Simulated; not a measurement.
```
CELL_PARAMETERS angstrom
      3.41619     0.00000     0.00000
      0.00000     3.41619     0.00000
      0.00000     0.00000    48.13927
ATOMIC_POSITIONS crystal
  Ca 0.00000 0.00000 0.99897
  O  0.50000 0.50000 0.00009
  Ca 0.50000 0.50000 0.04971
  O  0.00000 0.00000 0.04961
  Ca 0.00000 0.00000 0.09982
  O  0.50000 0.50000 0.09985
  Ca 0.50000 0.50000 0.15001
  O  0.00000 0.00000 0.15000
  Ca 0.00000 0.00000 0.20018
  O  0.50000 0.50000 0.20018
  Ca 0.50000 0.50000 0.25035
  O  0.00000 0.00000 0.25035
  Ca 0.00000 0.00000 0.30051
  O  0.50000 0.50000 0.30051
  Ca 0.50000 0.50000 0.35066
  O  0.00000 0.00000 0.35066
  Ca 0.00000 0.00000 0.40082
  O  0.50000 0.50000 0.40082
  Ca 0.50000 0.50000 0.45098
  O  0.00000 0.00000 0.45097
  Ca 0.00000 0.00000 0.50113
  O  0.50000 0.50000 0.50113
  Ca 0.50000 0.50000 0.55129
  O  0.00000 0.00000 0.55129
  Ca 0.00000 0.00000 0.60145
  O  0.50000 0.50000 0.60145
  Ca 0.50000 0.50000 0.65162
  O  0.00000 0.00000 0.65161
  Ca 0.00000 0.00000 0.70178
  O  0.50000 0.50000 0.70179
  Ca 0.50000 0.50000 0.75198
  O  0.00000 0.00000 0.75195
  Ca 0.00000 0.00000 0.80208
  O  0.50000 0.50000 0.80219
  Ca 0.50000 0.50000 0.85283
  O  0.00000 0.00000 0.85171
  Cd 0.00000 0.00000 0.90162
  O  0.50000 0.50000 0.90178
  Cd 0.50000 0.50000 0.95018
  O  0.00000 0.00000 0.95002
```

These are PBE (plane waves to 420 eV, PAW) values and carry that method's errors. No spin–orbit coupling; PBE gaps are too small against experiment. Its k-point mesh 9×9×1, Fermi–Dirac width 0.01 eV.

This cell holds two materials in layers. Name them, and give its gap.

A (001) superlattice of 18 layers of CaO and 2 of CdO (both in the rock salt type), in-plane lattice that of CaO; the cell holds Ca18O20Cd2.
| Property | Result |
|---|---|
| strain of bulk CdO held on this lattice, in plane and along the normal | +1.33 %, then -1.41 % |
| PBE gap of the superlattice over the mesh and listed points off it | 1.55 eV |
